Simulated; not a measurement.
Consider this model of liquid or glassy (it is in mid-quench) Si10Al16O44. The frame is taken from the quench, at a set temperature of 2175 K (mean kinetic temperature of the ramp that ends there 2186 K), run with the CHGNet potential and a short-range wall. O atoms were pushed apart under 1.9 Å during the dynamics, to hinder bonds among them. The volume is set by the preparation, not predicted. It is a model cell: composition and starting density were chosen by hand, and all elements were melted together. The stretch lasted under a few ps.

```xyz
70
Lattice="10.0002 0.0000 0.0000 0.0000 10.0002 0.0000 0.0000 0.0000 10.0002" Properties=species:S:1:pos:R:3 pbc="T T T"
Si     7.3949     9.6038     1.1819
Si     2.6792     0.7316     5.8194
Si     9.7467     6.7711     3.7945
Si     5.9437     6.1896     5.3251
Si     6.3934     7.7058     7.4556
Si     8.3051     1.8765     5.8656
Si     5.3857     8.6334     3.5068
Si     2.6110     1.0280     9.9348
Si     9.5276     4.8740     1.2200
Si     7.4849     2.8539     1.5407
Al     3.6614     3.7697     6.3235
Al     1.3201     5.0126     8.2183
Al     7.6452     3.9248     4.2674
Al     2.0032     9.0411     3.2728
Al     0.3872     9.4338     0.3096
Al     7.0946     4.5990     9.2458
Al     3.7533     5.3524     3.8284
Al     0.1168     9.7930     5.6475
Al     0.7549     3.8931     4.3681
Al     3.8690     8.7633     7.8380
Al     2.0907     3.7469     1.5448
Al     0.5626     2.0930     7.7096
Al     9.0093     4.8388     6.8560
Al     0.8251     7.6245     7.6145
Al     7.6733     8.9724     5.2085
Al     8.3822     7.5792     9.5998
O      1.3161     7.4195     3.3907
O      3.8746     8.8709     3.1366
O      1.0664     1.4047     6.3653
O      7.6674     7.8778     6.5183
O      6.1524     9.5756     4.5973
O      5.6110     6.4216     6.8534
O      8.9397     9.2492     1.3491
O      7.2435     3.7846     2.7204
O      6.3832     3.3660     0.2963
O      0.3368     8.2410     6.0577
O      6.7874     6.7295     8.7896
O      8.5761     0.4747     5.1088
O      0.9523     3.2923     2.7902
O      3.6071     0.0938     9.0042
O      9.5355     5.2647     2.7382
O      6.9452     8.9344     9.8336
O      5.4319     8.9314     7.6279
O      9.1147     3.1646     5.2396
O      5.2343     6.8791     4.0358
O      3.4206     4.8523     2.2374
O      8.5915     5.8831     0.3861
O      1.8686     9.4323     1.4133
O      9.6301     6.2789     7.8222
O      1.7720     0.1595     4.5988
O      0.5175     3.7412     7.6733
O      9.1091     3.2358     0.9924
O      3.0660     4.4928     7.8830
O      9.8157     8.3875     9.0667
O      4.7991     4.7239     5.0681
O      8.5848     7.8651     3.8902
O      2.8243     9.4945     6.6102
O      8.7433     2.0185     7.3611
O      0.8264     0.9794     9.4156
O      7.3450     5.4173     5.2492
O      6.8377     1.1436     1.5604
O      7.5175     4.0192     7.7246
O      3.0211     2.1190     0.8782
O      2.6017     7.3313     8.0255
O      6.9208     2.6339     5.0767
O      0.0980     5.5199     5.1194
O      6.6469     8.3976     2.3557
O      3.6641     2.1521     6.0231
O      2.3449     4.5466     4.6263
O      1.0583     4.6264     0.3773
```

Computed with PBE, scalar-relativistic without spin-orbit coupling (plane waves to 420 eV, PAW). Sampling: the zone centre alone; Fermi-Dirac width 0.1 eV; no spin polarisation.

**Question.** What static pressure (without the ions' kinetic part) does the frame have on this sampling and cutoff?

**Answer.** -0.44 GPa

**Question.** Give the forces on the atoms.

**Answer.** 
| atom | Fx | Fy | Fz |
|---|---|---|---|
| Si1 | -3.41 | -0.38 | 3.09 |
| Si2 | 0.06 | 7.85 | -0.64 |
| Si3 | 3.18 | -2.21 | 1.19 |
| Si4 | -1.56 | -5.39 | -0.36 |
| Si5 | 0.45 | -2.71 | 4.06 |
| Si6 | -5.26 | 5.12 | -1.06 |
| Si7 | 2.20 | -1.01 | -2.47 |
| Si8 | -0.86 | -5.95 | -1.39 |
| Si9 | 1.79 | -3.15 | -2.71 |
| Si10 | -1.95 | -3.23 | -6.24 |
| Al11 | -0.78 | 4.44 | -0.65 |
| Al12 | 4.97 | 2.90 | 3.27 |
| Al13 | 0.09 | 0.92 | 3.82 |
| Al14 | 2.82 | -1.44 | -3.74 |
| Al15 | 0.75 | 1.12 | 2.62 |
| Al16 | -0.57 | 1.21 | 0.26 |
| Al17 | -1.80 | -1.39 | -1.36 |
| Al18 | 3.77 | 2.89 | -0.74 |
| Al19 | -0.04 | 1.91 | -0.26 |
| Al20 | -6.74 | -0.57 | 1.73 |
| Al21 | 3.06 | -0.02 | 1.72 |
| Al22 | -4.20 | -0.80 | 5.29 |
| Al23 | -1.67 | -0.38 | -0.59 |
| Al24 | 0.63 | 0.40 | 0.50 |
| Al25 | -1.06 | -2.12 | -3.43 |
| Al26 | -4.17 | -1.29 | 0.27 |
| O27 | -2.66 | -0.34 | 0.66 |
| O28 | -1.57 | 0.66 | 0.72 |
| O29 | 2.21 | -3.35 | -3.30 |
| O30 | 0.44 | 1.27 | -0.18 |
| O31 | -0.58 | -1.14 | 0.90 |
| O32 | -2.08 | 0.63 | -1.35 |
| O33 | 2.52 | 0.20 | -0.20 |
| O34 | -1.05 | 1.38 | -0.18 |
| O35 | 2.20 | 1.05 | 0.76 |
| O36 | -0.02 | -0.53 | 1.16 |
| O37 | 2.28 | 0.19 | 0.68 |
| O38 | 1.67 | -1.45 | -0.05 |
| O39 | 0.49 | -1.48 | -0.31 |
| O40 | -2.13 | 1.97 | 2.07 |
| O41 | -0.28 | 3.92 | 2.99 |
| O42 | 1.74 | -0.68 | -1.60 |
| O43 | 3.52 | 0.48 | -1.12 |
| O44 | 4.04 | 2.48 | -2.07 |
| O45 | -0.14 | 1.60 | -0.14 |
| O46 | -0.71 | -0.56 | -1.11 |
| O47 | -0.77 | 0.44 | -0.84 |
| O48 | -1.44 | 1.13 | -1.04 |
| O49 | 2.54 | -2.38 | -0.02 |
| O50 | -1.58 | -0.21 | -2.75 |
| O51 | -2.66 | 0.05 | -1.80 |
| O52 | -2.98 | 0.28 | 0.35 |
| O53 | -1.00 | -0.63 | -1.42 |
| O54 | 1.68 | -0.17 | -1.41 |
| O55 | 1.28 | 0.77 | 1.93 |
| O56 | 0.21 | 0.41 | 1.51 |
| O57 | 2.12 | -3.96 | 2.47 |
| O58 | 1.07 | -3.20 | 1.30 |
| O59 | 2.58 | 1.31 | -1.35 |
| O60 | 1.41 | -0.21 | -1.15 |
| O61 | 2.62 | 1.46 | 0.29 |
| O62 | 2.12 | 2.36 | -1.09 |
| O63 | -0.32 | 4.18 | 1.72 |
| O64 | -1.90 | 0.77 | -0.14 |
| O65 | 0.38 | -4.00 | 2.69 |
| O66 | -1.88 | 0.89 | -0.21 |
| O67 | -1.82 | 2.29 | -0.27 |
| O68 | -1.97 | -5.43 | -1.06 |
| O69 | 1.55 | -0.68 | 2.66 |
| O70 | -0.81 | 1.48 | -0.88 |
(forces in eV/Å)
